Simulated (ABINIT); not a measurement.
# ABINIT run on ScV2Ga4 (I4/mmm, 7 atoms in the cell): self-consistent single point

Computed with LDA (PW92), norm-conserving pseudopotentials (PseudoDojo nc-sr-04 LDA standard) (plane waves; ABINIT).

The input file:

```
# Sc(VGa2)2, PseudoDojo nc-sr-04 LDA standard
pp_dirpath "./"
pseudos "Sc.upf, V.upf, Ga.upf"
acell 9.9020207222 9.9020207222 9.9020207222
rprim
        -0.6158801501    0.6158801501    0.4913077257
         0.6158801501   -0.6158801501    0.4913077257
         0.6158801501    0.6158801501   -0.4913077257
natom 7
ntypat 3
znucl 21 23 31
typat 1 2 2 3 3 3 3
xred
         0.0000000000    0.0000000000    0.0000000000
         0.7500000000    0.2500000000    0.5000000000
         0.2500000000    0.7500000000    0.5000000000
         0.3008700000    0.3008700000    0.6017400000
         0.6991300000    0.6991300000    0.3982600000
         0.3008700000    0.6991300000    0.0000000000
         0.6991300000    0.3008700000    0.0000000000
ecut 42
occopt 7
tsmear 0.00183747
nband 57
kptopt 1
ngkpt 5 5 5
nshiftk 1
shiftk 0 0 0
nstep 50
tolvrs 1.0e-11
prtwf 0
prtden 0
```

Output, abridged:

```
 Symmetries : space group I4/m m m (#139); Bravais tI (body-center tetrag.)

 -outvars: echo values of preprocessed input variables --------
            acell      9.9020207222E+00  9.9020207222E+00  9.9020207222E+00 Bohr
             ecut      4.20000000E+01 Hartree
              ixc       -1012
         kptrlatt        5    0    0      0    5    0      0    0    5
          kptrlen      4.86493928E+01
            natom           7
            nband          57
            ngfft          60      60      60
             nkpt          18
            nstep          50
             nsym          16
           ntypat           3
           occopt           7
            rprim     -6.1588015010E-01  6.1588015010E-01  4.9130772570E-01
                       6.1588015010E-01 -6.1588015010E-01  4.9130772570E-01
                       6.1588015010E-01  6.1588015010E-01 -4.9130772570E-01
          spgroup         139
           tolvrs      1.00000000E-11
           tsmear      1.83747000E-03 Hartree
            typat      1  2  2  3  3  3  3
             xred      0.0000000000E+00  0.0000000000E+00  0.0000000000E+00
                       7.5000000000E-01  2.5000000000E-01  5.0000000000E-01
                       2.5000000000E-01  7.5000000000E-01  5.0000000000E-01
                       3.0087000000E-01  3.0087000000E-01  6.0174000000E-01
                       6.9913000000E-01  6.9913000000E-01  3.9826000000E-01
                       3.0087000000E-01  6.9913000000E-01  0.0000000000E+00
                       6.9913000000E-01  3.0087000000E-01  0.0000000000E+00
            znucl       21.00000   23.00000   31.00000

== DATASET  1 ==================================================================

 Real(R)+Recip(G) space primitive vectors, cartesian coordinates (Bohr,Bohr^-1):
 R(1)= -6.0984580  6.0984580  4.8649393  G(1)=  0.0000000  0.0819879  0.1027762
 R(2)=  6.0984580 -6.0984580  4.8649393  G(2)=  0.0819879  0.0000000  0.1027762
 R(3)=  6.0984580  6.0984580 -4.8649393  G(3)=  0.0819879  0.0819879  0.0000000
 Unit cell volume ucvol=  7.2373153E+02 bohr^3
 Angles (23,13,12)=  1.03968197E+02  1.03968197E+02  1.21146858E+02 degrees

 getcut: wavevector=  0.0000  0.0000  0.0000  ngfft=  60  60  60
         ecut(hartree)=     42.000   => boxcut(ratio)=   2.07737

12 -1012 2 -1 1622                            pspcod,pspxc,lmax,lloc,mmax
     nproj     2     2     2

12 -1012 2 -1 1518                            pspcod,pspxc,lmax,lloc,mmax
     nproj     2     2     2

12 -1012 2 -1 1858                            pspcod,pspxc,lmax,lloc,mmax
     nproj     2     2     2

   1.24560592E+04                                ecore*ucvol(ha*bohr**3)

_setup2: Arith. and geom. avg. npw (full set) are    9407.672    9407.662

--- !BeginCycle
solver: {iscf: 7, nstep: 50, nline: 4, wfoptalg: 0, }
tolerances: {tolvrs: 1.00E-11, }
...

     iter   Etot(hartree)      deltaE(h)  residm     vres2
 ETOT  1  -496.60352737508    -4.966E+02 3.093E-01 4.936E+03
 ETOT  2  -500.18124731793    -3.578E+00 6.090E-02 1.182E+04
 ETOT  3  -500.79327454952    -6.120E-01 4.531E-02 6.549E+03
 ETOT  4  -501.38907858853    -5.958E-01 1.628E-02 7.574E+02
 ETOT  5  -501.45389170234    -6.481E-02 1.856E-02 7.299E+01
 ETOT  6  -501.46207343944    -8.182E-03 6.306E-03 2.186E+01
   [... 6 lines left out ...]
 ETOT 13  -501.46445764478    -4.414E-10 1.211E-03 2.973E-08
 ETOT 14  -501.46445764486    -8.117E-11 7.093E-04 1.781E-08
 ETOT 15  -501.46445764489    -3.234E-11 8.230E-04 2.360E-10
 ETOT 16  -501.46445764489    -7.390E-13 4.632E-04 1.283E-11
 ETOT 17  -501.46445764487     2.228E-11 6.277E-04 5.573E-13

 At SCF step   17       vres2   =  5.57E-13 < tolvrs=  1.00E-11 =>converged.

 Cartesian components of stress tensor (hartree/bohr^3)
  sigma(1 1)=  2.35885731E-04  sigma(3 2)=  0.00000000E+00
  sigma(2 2)=  2.35885731E-04  sigma(3 1)=  0.00000000E+00
  sigma(3 3)=  2.05417426E-04  sigma(2 1)=  0.00000000E+00

 ----iterations are completed or convergence reached----

 reduced coordinates (array xred) for    7 atoms
       0.000000000000      0.000000000000      0.000000000000
       0.750000000000      0.250000000000      0.500000000000
       0.250000000000      0.750000000000      0.500000000000
       0.300870000000      0.300870000000      0.601740000000
       0.699130000000      0.699130000000      0.398260000000
       0.300870000000      0.699130000000      0.000000000000
       0.699130000000      0.300870000000      0.000000000000
 cartesian forces (eV/Angstrom) at end:
    1     -0.00000000000000    -0.00000000000000     0.00000000000000
    2     -0.00000000000000    -0.00000000000000     0.00000000000000
    3     -0.00000000000000    -0.00000000000000     0.00000000000000
    4     -0.06286805746883    -0.06286805746883     0.00000000000000
    5      0.06286805746883     0.06286805746883    -0.00000000000000
    6      0.06286805746883    -0.06286805746883     0.00000000000000
    7     -0.06286805746883     0.06286805746883     0.00000000000000
 frms,max,avg= 3.8803007E-02 6.2868057E-02   0.000E+00  0.000E+00  0.000E+00 e/A
 length scales=  9.902020722200  9.902020722200  9.902020722200 bohr
              =  5.239923685174  5.239923685174  5.239923685174 angstroms
 Fermi (or HOMO) energy (hartree) =   0.31955   Average Vxc (hartree)=  -0.45910
 Eigenvalues (hartree) for nkpt=  18  k points:
 kpt#   1, nband= 57, wtk=  0.00800, kpt=  0.0000  0.0000  0.0000 (reduced coord)
  -2.00722   -2.00372   -1.47482   -1.06673   -1.06021   -1.06021   -1.05722   -1.05722
  -1.04219   -0.70231   -0.70005   -0.70005   -0.22665   -0.22494   -0.22399   -0.22398
  -0.22126   -0.22126   -0.22043   -0.21816   -0.21771   -0.21771   -0.21732   -0.21732
  -0.21659   -0.21278   -0.21256   -0.21256   -0.21243   -0.20894   -0.20894   -0.20727
  -0.07133    0.09237    0.14560    0.14560    0.22235    0.23418    0.23418    0.24904
   0.24904    0.26369    0.27383    0.30428    0.30536    0.34594    0.35618    0.38211
   0.39197    0.39197    0.41249    0.41249    0.43995    0.44952    0.46165    0.46317
   0.46916
      occupation numbers for kpt#   1
   2.00000    2.00000    2.00000    2.00000    2.00000    2.00000    2.00000    2.00000
   2.00000    2.00000    2.00000    2.00000    2.00000    2.00000    2.00000    2.00000
   2.00000    2.00000    2.00000    2.00000    2.00000    2.00000    2.00000    2.00000
   2.00000    2.00000    2.00000    2.00000    2.00000    2.00000    2.00000    2.00000
   2.00000    2.00000    2.00000    2.00000    2.00000    2.00000    2.00000    2.00000
   2.00000    2.00000    2.00000    2.00000    2.00000    0.00000    0.00000    0.00000
   0.00000    0.00000    0.00000    0.00000    0.00000    0.00000    0.00000    0.00000
   0.00000
 prteigrs : prtvol=0 or 1, do not print more k-points.

--- !EnergyTerms
comment             : Components of total free energy in Hartree
kinetic             :  3.28663027393488E+02
hartree             :  1.15355302152405E+02
xc                  : -1.13159983067545E+02
Ewald energy        : -3.43684646703715E+02
psp_core            :  1.72108837636167E+01
local_psp           : -3.56829146113565E+02
non_local_psp       : -1.49019600946845E+02
internal            : -5.01464163522161E+02
'-kT*entropy'       : -2.94122708312161E-04
total_energy        : -5.01464457644869E+02
total_energy_eV     : -1.36455418491212E+04
band_energy         : -3.16028274687109E+01
...

-Cartesian components of stress tensor (GPa)         [Pressure= -6.6412E+00 GPa]
- sigma(1 1)=  6.93999663E+00  sigma(3 2)=  0.00000000E+00
- sigma(2 2)=  6.93999663E+00  sigma(3 1)=  0.00000000E+00
- sigma(3 3)=  6.04358832E+00  sigma(2 1)=  0.00000000E+00

 Calculation completed.
```

The run converged in 17 iterations.

The starting cell comes from a database of computed structures (which also holds hypothetical and non-ambient phases and stackings), without a prior relaxation at this level. Spin polarisation is off. With a pressure of about -7 GPa the cell is away from its equilibrium volume at this level.

Cost on one core of a shared machine: roughly 8 min.
